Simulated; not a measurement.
Consider a (001) superlattice of 3 unit cells of CaTiO3 and 7 of KNbO3 (both in the cubic perovskite type), in-plane lattice that of CaTiO3; the cell holds Ca3O30Ti3K7Nb7 (CaTiO3 and KNbO3 held in this type, which need not be the stable form; untilted, as the cell's symmetry holds it, where a distortion can lie lower; relaxed along the normal into a polar, strongly elongated P4mm state, so no longer cubic).

All values below come from PBE (plane waves to 420 eV, PAW). Scalar-relativistic, without spin–orbit coupling; the runs are not spin-polarised. Its k-point mesh 10×10×1, Fermi–Dirac width 0.05 eV.

Task: Predict its period.

Result: 
| Quantity | Value |
|---|---|
| period | 47.35 Å |
| in-plane lattice vector | 3.882 Å |
| strain of bulk KNbO3 held on this lattice, in plane and along the normal | -3.58 %, then +1.52 % |

The mean c/a is 1.22: the KNbO3 layers stretch along the normal far beyond the +1.52 % of the strained bulk, so that strain alone doesn't give the period.
